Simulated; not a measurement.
Amorphous Hf$_{17}$O$_{36}$La, 54 atoms at 8.79 g/cm³, one PBE-relaxed geometry, zone centre. Methods: PBE, scalar-relativistic without spin-orbit coupling; r2SCAN, scalar-relativistic without spin-orbit coupling; HSE06, scalar-relativistic without spin-orbit coupling. Plane waves to 420 eV (r2SCAN 500 eV); exact exchange is cut at the cell's faces. The usual formal charges leave 1 holes over, so the level spacing at the Fermi energy parts defect or band states and needn't be the band gap. In the spin-polarised cell the level spacing at the Fermi energy can part levels of unlike spin. At PBE the levels at both edges of the gap are localised (band-tail or defect states), and the nearest spread-out levels lie 4.0 eV apart at the zone centre. The PBE spacing at the Fermi energy changes with the k-mesh, so it is a value of this cell and mesh.

It comes from a melt-quench run on a machine-learned potential (CHGNet), relaxed afterwards by DFT. O atoms were pushed apart under 1.9 Å during the dynamics, to hinder bonds among them. The hot cell started wider than the set density and was brought back towards it in steps. It is the lowest in DFT energy of 2 quenches. It is a model cell: composition and starting density were chosen by hand, and all elements were melted together. No dispersion term was used. Its density started from a set value of 8.79 and ended at 8.79 g/cm³. The simulated quench (nominally 380 K/ps over its main leg) is rapid and tends to freeze in more defects than a deposited or slowly cooled glass has. A cell of this size samples the disorder only roughly. The volume was held where the preparation left it, at a PBE pressure of 2.5 GPa. Stress components on the final sampling reach 3.4 GPa.

The relaxation ran on the zone centre alone. At PBE the level spacing at the Fermi energy is 0.14 eV on a 2×2×2 Γ-centred mesh, and the spacing at the zone centre alone 0.33 eV.

### Question
What zone-centre spacing does r2SCAN give, roughly?

### Answer
0.66 eV (+0.33 eV against PBE).

### Question
What zone-centre spacing does HSE06 give, roughly?

### Answer
1.75 eV (+1.42 eV against PBE).

The highest filled and the lowest empty state spread over these numbers of atoms (participation numbers): PBE: 4.6 and 3.9; r2SCAN: 4.2 and 3.1; HSE06: 4.2 and 2.5.
